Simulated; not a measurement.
Given:

End structure of H on the 1x1 (101) surface of anatase TiO2 (cut with top plane O), one in a 2x1 cell, started at the site 'top O #2':

```xyz
37
Lattice="7.5975 0.0000 0.0000 1.8994 5.2090 0.0000 0.0000 0.0000 28.5000" Properties=species:S:1:pos:R:3 pbc="T T T"
O      1.8994     2.2734     9.5548
O      5.6981     2.2734     9.5548
Ti     1.8994     3.8696    10.4672
Ti     5.6981     3.8696    10.4672
O      3.7988     4.3968    10.2347
O      7.5975     4.3968    10.2347
O      3.7988     0.6610    10.9426
O      7.5975     0.6610    10.9426
Ti     1.8994     1.0646    10.9433
Ti     5.6981     1.0646    10.9433
O      1.8994     2.8956    11.9562
O      5.6981     2.8956    11.9562
O      1.8994     0.6402    13.0347
O      5.6981     0.6402    13.0347
Ti     1.8999     2.4017    13.9473
Ti     5.6986     2.4001    13.9480
O      3.7985     2.8058    14.0166
O      7.5977     2.8095    14.0170
O      1.9003     4.3271    14.5060
O      5.6972     4.3246    14.5301
Ti     3.7973     4.7453    14.5170
Ti     7.5972     4.7443    14.5276
O      1.8991     1.2648    15.4793
O      5.6986     1.2804    15.4838
O      3.7575     4.2036    16.5798
O      7.6399     4.2332    16.5655
Ti     1.8897     0.7470    17.4847
Ti     5.7120     0.8567    17.5000
O      3.7493     1.2921    17.5915
O      7.6451     1.3059    17.6106
O      1.8949     2.7251    18.6685
O      5.7031     2.7551    18.2678
Ti     3.8790     3.2384    18.0827
Ti     7.5221     3.2917    18.0650
O      3.8249     4.8240    18.9810
O      7.5712     4.8872    18.9547
H      1.8818     2.5746    19.6302
```

Model: 37-atom slab, 9.4 Å thick at the start under the adsorbate (thin: gaps and levels are the slab's own), 3x4x1 mesh, Fermi-Dirac 0.01 eV, dipole correction, single point; no symmetry held, on the structure that PBE left; spin-polarised, ending with about 0.6 μB a cell, a value that depends on the mesh; orders that need a larger cell were not tried, no spin-orbit, no U, no dispersion correction. The slab shows no gap on its mesh. The program's check for a lower electronic state was not made.

A negative adsorption energy means that the adsorbate is more stable on the surface than in its reference.

Problem. What change of the step from the bottom to the top vacuum level, against the clean slab does r2SCAN, at the PBE geometry and the start's symmetry run with an electronic-structure code give?

Solution. -1.30 eV

Problem. Predict the adsorption energy against ½ H2(g) at the same level from r2SCAN, at the PBE geometry and the start's symmetry.

Solution. 0.87 eV
